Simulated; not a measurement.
# Point defect Be_Ga in beta Ga2O3

Method: PBE, PAW (plane waves to 420 eV). A supercell of 120 sites (1×3×2 repeats of a cell of 20 atoms) was used; the energies come from a 2×2×2 shifted sampling of its zone. Site at the start: the Ga(2) site. Finite-size correction: monopole term and site-potential alignment. Dielectric constants: PBE linear response of the host. Host gap at this level: 2.01 eV. A cell of this size leaves errors of a few tenths of an eV. The semilocal functional narrows the gap, so deep levels can fall outside it. Spin–orbit coupling is left out. Each state is the lowest found from its start.

Charges with a result: +1, 0, −1. Others weren't obtained, and one of them could lie lower, also by skipping a charge.

| charge | moment (μB) | point group | largest move off a lattice site (Å) | image correction with alignment (eV) |
|---|---|---|---|---|
| +1* | not spin-polarised | – | 0.67 | – |
| 0† | 1.0 | – | 0.70 | 0.00 |
| −1 | not spin-polarised | Cs | 0.67 | 0.27 |

* At this level the carrier isn't localised at the defect: at charge +1 holes occupy the valence band. Such a state is shallow or no state of the defect, and this cell gives it no level.

† Not settled in this cell, so no level is given: charge 0: carriers not clearly localised.

Point groups are those of the whole cell at tolerances of 0.03 and 0.1 Å ("near" where only the looser one holds); none is given for unsettled states.

Not the lowest form: the same atoms on another site or from another start ended lower, by 0.71 eV at charge 0; by 0.64 eV at charge −1.

Flagged in the runs: a doubtful potential alignment, a host whose relaxation on this sampling wasn't shown to rest.
